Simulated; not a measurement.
Related cells compared by their step of the vacuum level across the slab (top less bottom).

Cell A: a slab of Pt (fcc, Fm-3m) cut along (111), 21 atoms, hexagonal cell of 5.62 Å (27.3 Å²), symmetry P3m1 within 0.02 Å, 10.2 Å thick under 16 Å of vacuum, in-plane vectors held at the crystal's; planes from bottom to top: Pt4 × 5 | C; added, foreign or displaced atoms, above the top plane: C bound to 3 Pt at 1.91 Å; spin state with PBE: run without spin, k-point mesh 10×10×1.
```yaml
crystal:
  lattice:
    - [5.61701, 0.00000, 0.00000]
    - [2.80850, 4.86447, 0.00000]
    - [0.00000, 0.00000, 26.65414]
  atoms:
    - { symbol: Pt, position: [0.83270, 0.33270, 0.30010] }
    - { symbol: Pt, position: [0.33459, 0.33270, 0.30010] }
    - { symbol: Pt, position: [0.83270, 0.83459, 0.30010] }
    - { symbol: Pt, position: [0.33333, 0.83333, 0.29996] }
    - { symbol: Pt, position: [0.00016, 0.99992, 0.38695] }
    - { symbol: Pt, position: [0.49992, 0.99992, 0.38695] }
    - { symbol: Pt, position: [0.00000, 0.50000, 0.38601] }
    - { symbol: Pt, position: [0.49992, 0.50016, 0.38695] }
    - { symbol: Pt, position: [0.16716, 0.16568, 0.47206] }
    - { symbol: Pt, position: [0.66667, 0.16667, 0.47273] }
    - { symbol: Pt, position: [0.16716, 0.66716, 0.47206] }
    - { symbol: Pt, position: [0.66568, 0.66716, 0.47206] }
    - { symbol: Pt, position: [0.83292, 0.33292, 0.55755] }
    - { symbol: Pt, position: [0.33417, 0.33292, 0.55755] }
    - { symbol: Pt, position: [0.83292, 0.83417, 0.55755] }
    - { symbol: Pt, position: [0.33333, 0.83333, 0.56105] }
    - { symbol: Pt, position: [0.01271, 0.99365, 0.64964] }
    - { symbol: Pt, position: [0.49365, 0.99365, 0.64964] }
    - { symbol: Pt, position: [0.00000, 0.50000, 0.64193] }
    - { symbol: Pt, position: [0.49365, 0.51271, 0.64964] }
    - { symbol: C, position: [0.66667, 0.16667, 0.68345] }
```

Cell B: a slab of Pt (fcc, Fm-3m) cut along (111), 6 atoms, hexagonal cell of 2.81 Å (6.8 Å²), symmetry P3m1 within 0.02 Å, 10.4 Å thick under 16 Å of vacuum, in-plane vectors held at the crystal's; planes from bottom to top: Pt × 5 | C; added, foreign or displaced atoms, above the top plane: C bound to 3 Pt at 1.96 Å; spin state with PBE: run without spin, k-point mesh 19×19×1.
```
CELL_PARAMETERS angstrom
      2.80850     0.00000     0.00000
      1.40425     2.43224     0.00000
      0.00000     0.00000    26.65414
ATOMIC_POSITIONS crystal
  Pt 0.66667 0.66667 0.30020
  Pt 0.00000 0.00000 0.38671
  Pt 0.33333 0.33333 0.47233
  Pt 0.66667 0.66667 0.55898
  Pt 0.00000 0.00000 0.65075
  C  0.33333 0.33333 0.69193
```

Plane-wave PAW calculations with the program, its PAW set soft_1, cutoff 420 eV, 500 eV for r2SCAN. The structures are at rest with PBE, within the held lattices; other levels are single points on them. Neutral cells; Fermi-Dirac smearing of at most 0.10 eV in the solids, energies taken to zero width. The lattices are those relaxed with PBE, so at other levels the solids can be strained, which adds to the spread. Larger cells are relaxed from a start prepared with the learned potential CHGNet till forces fall under 0.03 eV/Å, which some starts already meet. No structure search was made; lower ones may exist. The runs are scalar-relativistic, without spin-orbit coupling. No correction for cell size. A dispersion term ran beside these levels; it doesn't touch the electrons. The step measures the slab's dipole per area along the normal.

Q: What does r2SCAN give for the step of the vacuum level across the slab (top less bottom) of each cell (eV)?

A: 
| system | r2SCAN |
|---|---|
| A | 0.03 |
| B | 0.42 |

With r2SCAN the value of B exceeds that of A by 0.39 eV.

Q: How do the other levels compare?

A: 
```tsv
cell	PBE
A	0.00
B	0.31
```

With PBE the value of B exceeds that of A by 0.31 eV.
